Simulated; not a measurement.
## Effect of Mo → Ru on MoSi2

The parent structure is MoSi2 (space group I4/mmm, No. 139; a = 3.217 Å, c = 7.873 Å).

Modification: full substitution Mo → Ru, then cell and atoms are relaxed.

All numbers come from an electronic-structure code, PBE, PAW, cutoff 420 eV, no SOC. k-mesh 20×20×20 (Γ-centred); smearing 0.05 eV (Fermi–Dirac).

The volume per atom decreases by 0.29 Å³ to 13.29 Å³ and the density rises by 0.35 g/cm³ to 6.55 g/cm³. The c/a ratio shrinks by 0.1115 to 2.336 and the shortest interatomic distance drops by 0.199 bohr, from 4.906 bohr to 4.707 bohr. The band gap stays zero.

Cost of the whole job for the changed cell (relaxation, final SCF and bands): about 2.0 core-minutes (a rough figure).

No phonon test of stability was made. As relaxed here, RuSi2 is a hypothetical phase, not in the database extracts checked. The final runs are not spin-polarised. RuSi2 has a high density of states at the Fermi level and may be magnetic at this level.
